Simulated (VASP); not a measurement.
## CsCl: stress against strain

CsCl (CsCl type, Pm-3m, 37.283 Å³/atom and stress up to 0.03 GPa in the relaxed cell, cube axes along x, y and z) under an equal strain ε along x and y, with z held. PBE in VASP (plane waves, PAW), 480 eV, 8×8×8 Γ-centred mesh, Gaussian smearing 0.05 eV; ions are relaxed, or left where forces stay under 0.02 eV/Å, within the symmetry of each cell. Against the start cell, which lies near the measured one, the relaxed cell differs by 6.6 % in volume; the values below rest on it. Stress is positive for a compressed cell.

Here s stands for strain and y for stress xx.

```csv
strain (%),stress xx (GPa)
-3.00,?
-1.50,0.58
-1.00,0.37
-0.50,0.17
0.00,-0.03
0.50,-0.21
1.00,-0.39
1.50,-0.55
```

Fit y of the 7 rows that show it with a straight line. Means: s 0, y -0.009. About the means, the sum of products is -2.6450 and the sum of squares of s is 7.0000; the slope is their ratio. Least squares gives y = -0.009 - 0.3779·s. Residuals (row less fit): 0.022, 0.001, -0.010, -0.021, -0.012, -0.003, 0.026; standard error 0.019 (degrees of freedom: 5). The slope gives the elastic constants C11 + C12 = 37.8 ± 0.7 GPa (± standard error of the fit, which holds the terms cut off).

Estimate the missing y (s = -3.00); what did the run itself give?

y = -0.009 - 0.3779 × (-3.0) = 1.125 GPa. The calculation gives 1.28 GPa, 0.155 GPa above the prediction (8.5 % of the range of y in the table). The row lies outside the fitted rows, so this is an extrapolation. From the scatter of the fitted rows alone, a prediction at this place has a standard error of 0.030 GPa, so the miss is 5.2 times that.

A polynomial of degree 2 through the 12 other runs of the series gives 1.27 there, so most of the miss is curvature that the fit leaves out. Rows are the converged runs of the series near zero and its far end, less any whose ions stayed unrelaxed beside relaxed ones; series whose fitted rows scatter by over a few per cent of the range, as at a crossing or softening among them, aren't shown in this form. Most that stay on the fit to the last digits aren't either.
